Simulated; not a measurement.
Surface: alpha-Al2O3(0001), fully hydroxylated, (sqrt3 x sqrt3)R30 cell, 3 oxygen layers, lowest OH layer fixed; cell 8.3 x 8.3 Å at 120°; about 4 Å thick over the host's atoms, 18 atoms held. Calculation: PBE-D3(BJ) (plane waves to 420 eV, PAW). k mesh 1 x 1 x 1. The slab states were run without spin polarisation. Slab thickness, cell and mesh are as stated and are not converged limits. No zero-point or entropy terms are included. Each state was relaxed from one prepared geometry.

One H2O a cell is brought to the surface left by an earlier step (TMB exchanges a ligand with a surface O-H group and alkane forms), after CH4 has left. Relaxed result near the molecule:

```csv
atom,x (Å),y (Å),z (Å)
O(0),-6.423,5.452,6.124
O(1),-1.664,2.820,6.121
O(2),-4.100,-1.291,6.181
O(3),-3.879,4.296,6.400
O(4),-6.324,0.036,6.151
O(6),-1.589,5.441,6.170
O(7),-4.004,1.314,6.201
O(8),-6.463,2.808,6.195
Al(10),-4.786,5.539,5.325
Al(13),-2.374,4.145,4.978
Al(14),-4.803,-0.011,4.986
H(48),-6.340,5.206,7.054
H(49),-0.684,2.806,6.116
H(50),-3.127,-1.295,6.254
H(52),-6.021,0.131,7.077
H(53),-8.515,4.549,7.076
H(54),-1.566,4.980,7.021
H(55),-4.527,2.138,6.176
H(56),-6.925,2.878,7.041
B(a0),-3.845,4.297,7.768
C(a1),-2.602,3.886,8.673
H(a2),-2.904,3.000,9.258
H(a3),-1.657,3.617,8.195
H(a4),-2.437,4.670,9.430
C(a9),-5.098,4.746,8.663
H(a10),-6.024,4.182,8.458
H(a11),-4.898,4.603,9.733
H(a12),-5.306,5.821,8.535
O(b0),-4.927,0.449,8.601
H(b1),-4.384,0.745,7.820
H(b2),-5.067,1.254,9.121
```

### Question
What is the adsorption energy against the free H2O and the slab before, and how much of it is dispersion?

### Answer
-0.59 eV (negative: bound); the D3 term gives -0.20 eV of it. Its closest contacts to the rest of the cell: H(b1)...O(7) 1.76 Å, H(b1)...H(52) 1.90 Å, O(b0)...H(52) 1.90 Å.

Here TMB is trimethylboron.
